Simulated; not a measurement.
Start from Re in the hcp (Mg type) structure (space group P6_3/mmc, No. 194; a = 2.7751 Å, c = 4.4830 Å). Axes: x lies along a and z along c of the hexagonal cell.

(Cell as relaxed with PBE.)

Levels (PAW): PBE (420 eV, scalar-relativistic without spin-orbit coupling); r2SCAN (500 eV, no spin-orbit coupling).

Each level relaxes its own structure.

| base | PBE | r2SCAN |
|---|---|---|
| volume per atom | 14.95 Å³ | 14.70 Å³ |
| lattice parameter a | 2.775 Å | 2.758 Å |
| band gap | zero | zero |

Perturbation: a free-standing slab of 4 layers (4 atoms, 1 a layer) is cut normal to the z axis, with 15 Å of vacuum and the in-plane cell held at bulk.

```json
[
 {"quantity": "excess energy per area of both faces (slab less bulk energy over the cell's area: twice a surface energy) (uncertain by up to 0.10 J/m²)", "PBE": "5.2 J/m²", "r2SCAN": "5.4 J/m²"},
 {"quantity": "band gap", "PBE": "zero", "r2SCAN": "zero"},
 {"quantity": "shortest interatomic distance", "PBE": "2.641 Å", "r2SCAN": "2.622 Å"}
]
```

PBE's excess energy per area of both faces lies 0.28 J/m² below r2SCAN's; PBE's shortest interatomic distance lies 0.019 Å above r2SCAN's (0.7 %); the two agree on the band gap. Neither level is exact; r2SCAN is the comparison here, not a measurement.

The excess energy carries the mismatch between the slab's and the bulk's meshes. Whether these cells are dynamically stable was not tested. The final runs are not spin-polarised.
